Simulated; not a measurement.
The starting structures come from a database of crystals and need not be the phases stable at ambient conditions.

By PBEsol, the system below comes out a metal.

Without scattering a metal conducts by its projected Fermi surface.

Here is the system:

```yaml
crystal:
  lattice:
    - [2.43761, 0.00000, 0.00000]
    - [-1.21881, 2.11103, 0.00000]
    - [0.00000, 0.00000, 4.06329]
  atoms:
    - { symbol: Co, position: [0.66667, 0.33333, 0.25986] }
    - { symbol: Co, position: [0.33333, 0.66667, 0.74014] }
```

Space group of this cell: P-3m1. The cell is strained (lengths across the current scaled by 0.98, ions clamped); by PBEsol its mean pressure is -0.6 GPa.

Signs of the converged moments (0: under 0.4 μB), in the order of the atoms: + +.

The current flows along the normal of the first two printed cell vectors, the (001) (indices of the unstrained crystal) plane of the conventional cell. No spin-orbit coupling; the value is a mean over 0.1 eV about the Fermi level. The run is spin-polarised; the ferromagnetic order is imposed and was not compared with others.

Problem. State the ballistic conductance per area according to the program with PBEsol.

Solution. 1.1 × 10¹⁵ S/m² for both spins, 0.42 from spin up and 0.73 from spin down (polarisation -27 %).
